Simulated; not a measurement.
Substrate model: alpha-Al2O3(0001), fully hydroxylated, (sqrt3 x sqrt3)R30 cell, 3 oxygen layers, lowest OH layer fixed; cell 8.3 x 8.3 Å at 120°; about 4 Å thick over its heavy atoms, 18 atoms held. Level of theory: PBE-D3(BJ) (plane waves to 420 eV, PAW). k mesh 1 x 1 x 1. The slab states were run without spin polarisation. Results hold for this slab, coverage and mesh. No zero-point or entropy terms are included. Relaxed states are local minima reached from one prepared geometry each.

One ZrCl4 a cell is brought to alpha-Al2O3(0001). Relaxed result near the molecule:

```
atom     x (Å)   y (Å)   z (Å)
------  ------  ------  ------
O(3)    -3.877   4.183   6.145
O(4)    -6.239   0.056   6.085
O(5)    -1.545   0.027   6.077
O(7)    -3.815   1.463   6.678
H(51)   -3.614   4.306   7.075
H(52)   -5.985   0.130   7.022
H(53)   -1.476  -0.034   7.048
H(54)   -1.494   4.947   7.047
H(55)   -4.332   2.279   6.454
H(56)   -6.767   2.850   7.096
Zr(a0)  -3.689   1.456   8.944
Cl(a1)  -6.049   0.980   8.971
Cl(a2)  -3.130   3.778   9.069
Cl(a3)  -1.928  -0.191   9.009
Cl(a4)  -3.738   1.356  11.302
```

What is the adsorption energy against the free ZrCl4 and the slab before, and how much of it is dispersion?

-1.21 eV (negative: bound); the D3 term gives -0.85 eV of it. Bonds to the surface: O(7)-Zr(a0) 2.27 Å.
